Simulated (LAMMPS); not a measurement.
Molecular dynamics of Cu (fcc) with 90 % of Cu sites Ta, 2048 atoms, at 2170 K and 0 GPa, heated as the crystal.

Level of theory: classical MD, pair style eam/alloy, file CuTa.eam.alloy, run in LAMMPS.

```
Quantity                                                                                                 Result
---------------------------------------  ----------------------------------------------------------------------
state found                                   solid that has turned from fcc to bcc; no diffusion seen in 30 ps
density                                                                                  15.5406 ± 0.0008 g/cm³
volume per atom                                                                             18.0851 ± 0.0009 Å³
enthalpy per atom                                                                           -7.0832 ± 0.0008 eV
first peak of g(r), Cu-Ta                                                                    2.78 Å, height 2.7
coordination number of Cu by Ta                                                        12.8 (counted to 3.98 Å)
coordination number of Ta by Cu                                                        1.41 (counted to 3.98 Å)
first peak of g(r), Ta-Ta                                                                    2.85 Å, height 3.0
coordination number of Ta by Ta                                                        12.6 (counted to 3.98 Å)
first peak of g(r), Cu-Cu                                                                    2.52 Å, height 2.2
coordination number of Cu by Cu                                                        1.21 (counted to 3.94 Å)
most common Cu-Ta-Ta angle                                     in the 3° bin centred on 52.5° (mean of all 96°)
most common Ta-Ta-Ta angle                                     in the 3° bin centred on 55.5° (mean of all 96°)
most common Ta-Cu-Ta angle                                     in the 3° bin centred on 55.5° (mean of all 96°)
mean frequency of the velocity spectrum                                                                 3.4 THz
cost                                                                              around 3 core-minutes (rough)
```

Potential: file CuTa.eam.alloy of the LAMMPS distribution; its header cites X. W. Zhou, R. A. Johnson,  H. N. G. Wadley, Phys. Rev. B, 69, 144113 (2004).

Caution: the random arrangement of Cu and Ta is imposed, and need not be a phase that exists in equilibrium.

States go by the mean squared displacement: a species diffuses where it passes 1.5 Å², still rises and gives D over 1e-6 cm²/s; a crystal has left its structure where atoms lie 0.35 Å off their sites on average or a cubic box changes its shape by 3 %.

Uncertainties are statistical and leave out the potential's own error.
